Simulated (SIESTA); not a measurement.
SIESTA is run on AgPbO3 (R-3, 10 atoms in the cell), and the run fails. The aim is a self-consistent single point with DFT, GGA PBEsol, numerical atomic orbitals DZP, PseudoDojo PBEsol standard norm-conserving potentials (rewritten from UPF to PSML).

Cell that was meant: a = 6.0635 Å, b = 6.0635 Å, c = 6.0635 Å, α = 56.91°, β = 56.91°, γ = 56.91°.

Part of the input:

```
OccupationFunction           MP
OccupationMPOrder            0
ElectronicTemperature        136.0 meV
Spin                         spin-orbit
%block DM.InitSpin
  1 1.00 0.00 0.00
  2 1.00 0.00 0.00
  3 0.00 0.00 0.00
  4 0.00 0.00 0.00
  5 0.00 0.00 0.00
  6 0.00 0.00 0.00
  7 0.00 0.00 0.00
  8 0.00 0.00 0.00
  9 0.00 0.00 0.00
  10 0.00 0.00 0.00
%endblock DM.InitSpin

MaxSCFIterations             150
```

Output (repeated stretches shortened):

```
reinit: Reading from file input.fdf

reinit: System Name: AgPbO3
reinit: System Label: AgPbO3

NOTE on units for spin output:
{S} is the spin magnetic moment, in units of the Bohr magneton,
assuming a g-factor for the electron spin of exactly 2.
The spin magnetic moment is then numerically equal to the charge inbalance,
in units of electrons, between the spin-up and -down channels.

[...]
Reading KB projs from Ag psml data
The PSML file does not contain lj projs
The PSML file does not contain lj projs

Stopping Program from Node:    0
Stopping Program from Node:    0
```

Problem. Read the log: what does the program object to, and what is the fix?

Solution. The fault is spin-orbit coupling with scalar-relativistic potentials; here the program stops on it instead of giving results. To fix it, use fully relativistic potentials, or drop the coupling. The program stopped before any SCF iteration.

The sound input it was made from differs as follows (other fixes are possible):
```diff
-Spin                         spin-orbit
+Spin                         polarized
-  1 1.00 0.00 0.00
-  2 1.00 0.00 0.00
-  3 0.00 0.00 0.00
-  4 0.00 0.00 0.00
-  5 0.00 0.00 0.00
-  6 0.00 0.00 0.00
-  7 0.00 0.00 0.00
-  8 0.00 0.00 0.00
-  9 0.00 0.00 0.00
-  10 0.00 0.00 0.00
+  1 +1.00
+  2 +1.00
+  3 +0.00
+  4 +0.00
+  5 +0.00
+  6 +0.00
+  7 +0.00
+  8 +0.00
+  9 +0.00
+  10 +0.00
```

With that input, the run converged in 23 iterations: free energy E − TS -14904.0225 eV; Fermi level (on the code's own zero) -5.08 eV; pressure -5.66 GPa; largest force (vector length) 0.292 eV/Å; size of the cell's spin moment 1.91 μB (DFT, GGA PBEsol, numerical atomic orbitals DZP, PseudoDojo PBEsol standard norm-conserving potentials (rewritten from UPF to PSML)).

On the sound input: the starting cell comes from a database of computed structures (which also holds hypothetical and non-ambient phases and stackings), without a prior relaxation at this level. The magnetic order is the one reached from the typed start; others were not searched systematically. Values carry the incompleteness of an atom-centred basis. With a pressure of about -6 GPa the cell is away from its equilibrium volume at this level. The run gives no clean gap (levels at the Fermi energy touch, overlap or are partly filled at this smearing), which alone does not show that the compound is a metal.
